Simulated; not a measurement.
# TiSe2 in the CdI2 type structure (space group P-3m1, No. 164; layered, stacked along the Cartesian z axis)

```xyz
3
Lattice="3.5434 0.0000 0.0000 -1.7717 3.0687 0.0000 0.0000 0.0000 6.0755" Properties=species:S:1:pos:R:3 pbc="T T T"
Ti     0.0000     0.0000     0.0000
Se     0.0000     2.0458     1.5212
Se     1.7717     1.0229     4.5542
```

Calculations: r2SCAN+rVV10, without spin-orbit coupling. Settings: 15×15×8 k-points, 0.05 eV Fermi–Dirac smearing.

```yaml
volume_per_atom: 22.02 Å³
density: 5.17 g/cm³
band_gap: zero
total_energy: -4487.070 eV/atom (σ→0; compares only within this code and set-up)
```

Stability against distortions was not tested. The final runs are not spin-polarised. A zero or small gap of TiSe2 can be the functional's error rather than a property of the material.
